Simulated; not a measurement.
```xyz
16
Lattice="3.0919 0.0000 0.0000 0.0000 5.0742 0.0000 0.0000 0.0000 10.8171" Properties=species:S:1:pos:R:3 pbc="T T T"
Si     0.0000    -0.0673    -0.0051
C      0.0000     1.8109     0.0770
Si     1.5460     2.4698     0.8972
C      1.5460     4.3480     0.8151
Al     1.5460    -0.0058     2.6758
N      1.5460     1.9442     2.6539
Al     0.0000     2.5692     3.5819
N      0.0000     4.4822     3.6221
Al     0.0000     0.0255     5.4104
N      0.0000     1.9471     5.3765
Al     1.5460     2.5626     6.2988
N      1.5460     4.4842     6.3328
Al     1.5460     0.0321     8.1273
N      1.5460     1.9451     8.0871
Al     0.0000     2.5313     9.0334
N      0.0000     4.4813     9.0553
```

Values marked by level come from PBE (plane waves to 420 eV, PAW); HSE06 (plane waves to 420 eV, PAW). Geometries and values that name no level are of the first. Spin–orbit coupling is left out; PBE gaps are too small against experiment. Its k-point mesh 8×5×2, Fermi–Dirac width 0.01 eV. HSE06 ran on meshes of its own (6×4×2); its edges and gaps are taken over the mesh and over extra points off it, mostly where PBE has its edges.

Question: This cell holds two materials in layers. Name them, and give its gap.

Answer: A (10-10) superlattice of 1 layers of SiC and 3 of AlN (both in the wurtzite type), in-plane lattice that of SiC; the cell holds Si2C2Al6N6 (SiC held in this type, which need not be the stable form).
- strain of bulk AlN held on this lattice, in plane and along the normal: -1.22 and +1.12 %, then +0.13 %
- PBE gap of the superlattice over the mesh and listed points off it: 3.35 eV
- HSE06 gap of the superlattice over the mesh and listed points off it: 4.49 eV
